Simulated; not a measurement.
# What tensor shear ε_xy = +1.71 % does to Nb

The parent structure is Nb in the bcc (W type) structure (space group Im-3m, No. 229; a = 3.311 Å; relaxed with 0.1 eV smearing). Axes: x, y, z lie along the cube axes.

Now apply this change: tensor shear ε_xy = +1.71 % (engineering shear γ = 0.0342), atoms relaxed at fixed cell.

Computed with an electronic-structure code, PBE, PAW, cutoff 420 eV, no spin-orbit coupling. Γ-centred 28×28×28 mesh, Fermi–Dirac width 0.1 eV.

- Space group: Fmmm (No. 69) (base Im-3m (No. 229))
- Shortest interatomic distance: 2.835 Å (base 2.868 Å)
- Energy relative to the base (free energy F): +1.0 meV/atom
- Pressure (mean of the normal stresses, compression positive): 0.1 GPa (base 0.0 GPa)
- Band gap: zero (base zero)
- Stress (xx, yy, zz, yz, xz, xy; compression positive): (0.0, 0.0, 0.2, 0.0, 0.0, -0.5) GPa

Final structure:

```yaml
crystal:
  lattice:
    - [-1.62742, 1.62742, 1.65574]
    - [1.62742, -1.62742, 1.65574]
    - [1.68405, 1.68405, -1.65574]
  atoms:
    - { symbol: Nb, position: [0.00000, 0.00000, 0.00000] }
```

The cells carry an imposed strain or load. No phonon test of stability was made. All final runs are without spin polarisation.
